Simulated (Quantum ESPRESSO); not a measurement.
Equation of state of rock-salt TiC (space group 225): energy against volume (Quantum ESPRESSO, LDA)

```
TiC
1.0
    0.00000     2.08080     2.08080
    2.08080     0.00000     2.08080
    2.08080     2.08080     0.00000
Ti C
1 1
Direct
  0.00000   0.00000   0.00000
  0.50000   0.50000   0.50000
```

Method of the run: LDA (PZ), GBRV 1.5 ultrasoft (LDA) pseudopotentials (plane waves; Quantum ESPRESSO). Settings: ecutwfc = 65 Ry; ecutrho = 520 Ry; occupations = smearing; smearing = fd; degauss = 0.0036749 Ry; potentials = {Ti: ti_lda_v1.4.uspp.F.UPF, C: c_lda_v1.2.uspp.F.UPF}; K_POINTS = automatic 24 24 24 0 0 0; conv_thr = 1e-10 Ry; mixing_beta = 0.7. The cell above is the first row's. The rows scale it uniformly. In all rows fractional positions and the k mesh are held. E is the free energy at the stated smearing, counted from the lowest row.

| V (Å^3/atom) | E (meV/atom) |
|---|---|
| 9.009 | 45.74 |
| 9.205 | 21.85 |
| 9.401 | 6.89 |
| 9.597 | 0.00 |
| 9.793 | 0.39 |
| 9.989 | 7.36 |
| 10.184 | 20.28 |
| 10.380 | 38.58 |
| 10.576 | ? |

Task: Fit E against V with the third-order Birch-Murnaghan form, a cubic in V^(-2/3), and predict the withheld value at V = 10.576.

Result: With u = V^(-2/3) - 0.220, the rows have u = 0.010966, 0.007676, 0.004500, 0.001433, -0.001531, -0.004398, -0.007159, -0.009847. Least squares gives E = -0.681 - 94.93·u + 395029·u² - 31839·u³. Residuals (row less fit): 0.001, -0.001, 0.002, 0.006, 0.000, -0.020, 0.024, -0.008; standard error 0.016 (degrees of freedom: 4). Its minimum lies at u = 0.000120, so V0 = (0.220120)^(-3/2) = 9.683. There d²E/du² = 790000 and d³E/du³ = -191000, so B0 = (4/9) × 9.683^(-7/3) × 790000 × 0.160218 = 282 GPa (the last factor turns the table's units into GPa), and B0' = 4 + (2/3) × 0.220120 × (-191000)/790000 = 4.0. The program's pressures in the fitted runs (not shown) pass through zero at V = 9.68, 0.05 % from this V0. At the withheld row, u = -0.012452, so E = -0.681 - 94.93 × (-0.012452) + 395029 × (-0.012452)² - 31839 × (-0.012452)³ = 61.813 meV/atom. The calculation gives 61.74 meV/atom, 0.073 meV/atom below the prediction (0.1 % of the range of E in the table). The row lies outside the fitted rows, so this is an extrapolation. From the scatter of the fitted rows alone, a prediction at this place has a standard error of 0.040 meV/atom, so the miss is 1.8 times that.

Carrying the step between the two nearest rows on in a straight line would have given 56.88, off by 4.86; series whose last step already gives the withheld value aren't shown. The scan was laid around a cell of about the measured size, scaled by a guess for this functional. The runs keep the symmetry of the cell, so they don't test it for distortions. Spin polarisation is off. Cutoffs and mesh are single choices, not tested for convergence of this quantity. Series with a scatter that would blur these digits, or in which a gap closes, are not shown. Nor are scans whose minimum lies at an end fitted in this form.
